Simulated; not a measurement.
A user runs the unnamed code on a sheet of HfS₂ (3 atoms in the cell) and asks whether the run is sound. The aim is a self-consistent single point with DFT, LDA (PW92), plane waves, default PAW files made with PBE.

Cell that was meant: a = 3.6897 Å, b = 3.6897 Å, c = 16.9379 Å, α = 90.00°, β = 90.00°, γ = 120.00°.

Part of the input:

Unnamed-code input:
```yaml
    - [-1.844837, 3.195350, 0.000000]
    - [0.000000, 0.000000, 16.937916]
  atoms:
    - { symbol: Hf, position: [0.000000, 0.000000, 8.468958] }
    - { symbol: S, position: [-0.000003, 2.130234, 9.937916] }
    - { symbol: S, position: [1.844838, 1.065116, 7.000000] }
kpoints:
  mp_grid: { grid: [10, 10, 1] }
hamiltonian:
```

Log, with long lists cut:

```
WARN basis.ecutwfc = 420 eV, the default
WARN dft: RAYON_NUM_THREADS=1 ignored (pool sized by the plan → 1); use --threads N
   [... lines left out ...]
PAW frozen core: S, regenerated for the run's functional, and the local potential with it
Initial density: superposition of atomic densities (neutral atoms: chi_scale 0, normalization atom), corrected by the library's trained network
Initial wavefunctions: pseudopotential atomic-orbital guess
Eigensolver: davidson
Functional: x = slater, c = lda
SCF iter   1: F=—  HF=-17180.805588 eV  |F-HF|=—  |Δ(HF+E_count)|=         —  Δρ=5.06e-2  dr2=1.03e2  ethr=1.77e-3  ⟨swp⟩=6.3  Hψ=6243  notcnv=0
all-band conjugate gradients solve this SCF's bands
preconditioner: auto → LDOS
SCF iter   2: F=—  HF=-18404.936045 eV  |F-HF|=—  |Δ(HF+E_count)|=    1.22e3  S|Δr|=    0.00e0  Δρ=1.13e0  dr2=1.96e4  ethr=1.77e-3  ⟨swp⟩=30.6  Hψ=42305  notcnv=0  defer=152  recentre
   [... lines left out ...]
SCF iter  21: F=—  HF=-17176.291432 eV  |F-HF|=—  |Δ(HF+E_count)|=   3.25e-5  S|Δr|=    0.00e0  Δρ=7.10e-6  dr2=2.47e-7  ethr=1.08e-8  ⟨swp⟩=2.1  Hψ=1316  notcnv=0
SCF iter  22: F=—  HF=-17176.291432 eV  |F-HF|=—  |Δ(HF+E_count)|=   1.34e-8  S|Δr|=    0.00e0  Δρ=4.94e-6  dr2=1.19e-7  ethr=2.63e-10  ⟨swp⟩=11.9  Hψ=7563  notcnv=0
SCF iter  23: F=-17176.291432 eV  HF=-17176.291432 eV  |F-HF|=6.84e-8  |Δ(HF+E_count)|=   9.53e-9  S|Δr|=    0.00e0  Δρ=3.72e-6  dr2=7.92e-8  ethr=2.63e-10  ⟨swp⟩=4.7  Hψ=4297  notcnv=0
SCF 1 converged in 23 iterations: F = -17176.291432 eV  dr2 = 7.92e-8
Stability not checked (fill_not_monotonic)
Free energy (F): -17176.291432 eV
Internal energy: -17176.289628 eV  (E = F + TS)
E sigma→0 (E₀):  -17176.290831 eV
Entropy (-TS):   -0.001804 eV (-0.601 meV/atom)
Fermi energy:    1.131566 eV
--- Forces (eV/Å), atoms counted from 1 ---
  atom   1  Hf     0.00001051    -0.00001409     0.00006588
  atom   2  S     65.41000630    29.68379663  -151.49590747
  atom   3  S    -65.40984118   -29.68371951   151.49559221
--- Stress (GPa, compression-positive) ---
       17.682894      11.472509     -55.186410
       11.472509      -1.904805     -25.044246
      -55.186411     -25.044247     127.796817
  P = ⅓ Tr σ = 47.8583 GPa (478.583 kbar)
  The stress holds the Pulay correction. Without it, at fixed plane waves, as pw.x and ABINIT print it: P = 47.8449 GPa
```

Problem. Is anything amiss in this input, and did it matter?

Solution. The run is not sound. The fault is fractional and Cartesian coordinates mixed up. Numbers meant as fractions of the cell vectors were read as lengths, or the reverse, so the atoms sit in the wrong places. To fix it, make label and numbers agree, by changing either. The run converged in 23 iterations without an error; against the sound input the free energy rises by 14.7 eV/atom, the largest force goes from 0.980 to 167.7 eV/Å and no clean gap remains on the mesh (levels overlap or are partly filled), against 1.16 eV before.

The sound input it was made from differs as follows (other fixes are possible):
```diff
-    - { symbol: Hf, position: [0.000000, 0.000000, 8.468958] }
-    - { symbol: S, position: [-0.000003, 2.130234, 9.937916] }
-    - { symbol: S, position: [1.844838, 1.065116, 7.000000] }
+    - { symbol: Hf, position: [0.000000, 0.000000, 0.500000] }
+    - { symbol: S, position: [0.333333, 0.666667, 0.586726] }
+    - { symbol: S, position: [0.666667, 0.333333, 0.413274] }
```

With that input, the run converged in 7 iterations: free energy E − TS (on the zero of these files) -17220.3759 eV; top of the valence band (on the code's own zero) -1.46 eV; gap on the k-point mesh 1.16 eV; pressure averaged over the cell with its vacuum -2.85 GPa; largest force (vector length) 0.980 eV/Å (DFT, LDA (PW92), plane waves, default PAW files made with PBE).

On the sound input: the starting cell was generated: these elements placed on a structure prototype, without a prior relaxation; it need not be a known phase or ordering of this composition. Its lattice was rescaled in the plane by a random factor within 2.5 % of one. Spin-orbit coupling is off.
